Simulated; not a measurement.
We consider CaTiO₃ (Pnma, No. 62), described by r²SCAN (plane waves, PAW).

Run with plane-wave cutoff 560 eV, 6×6×6 k mesh, Fermi–Dirac smearing 0.01 eV, no spin polarisation, scalar-relativistic PAW data made under PBE.

Energies at three volumes about the minimum:

```csv
V (Å³/atom),E − E_lowest (meV/atom)
10.918,2.74
11.141,0.00
11.364,2.57
```

### Question
Fit a parabola by hand: where is the minimum, and what is the bulk modulus?

### Answer
Slopes: (0.00 − 2.74)/(11.141 − 10.918) = -12.287 and (2.57 − 0.00)/(11.364 − 11.141) = 11.525 meV/Å³. Curvature E″ = 2 × (11.525 − (-12.287))/(11.364 − 10.918) = 106.780 meV/Å⁶. From the middle of the first interval, the slope vanishes at V0 = 11.0295 − (-12.287)/106.780 = 11.145 Å³/atom. B = V0 E″ = 11.145 × 106.780 meV/Å³ × 0.1602 GPa per meV/Å³ = 191 GPa. The full Birch–Murnaghan fit to all volumes gives V0 = 11.140 Å³/atom and B0 = 191 GPa.

Shape and atoms are relaxed at each volume.

Note: the relaxation could not lower the start's symmetry, so the cell can be a saddle point above a distorted one.
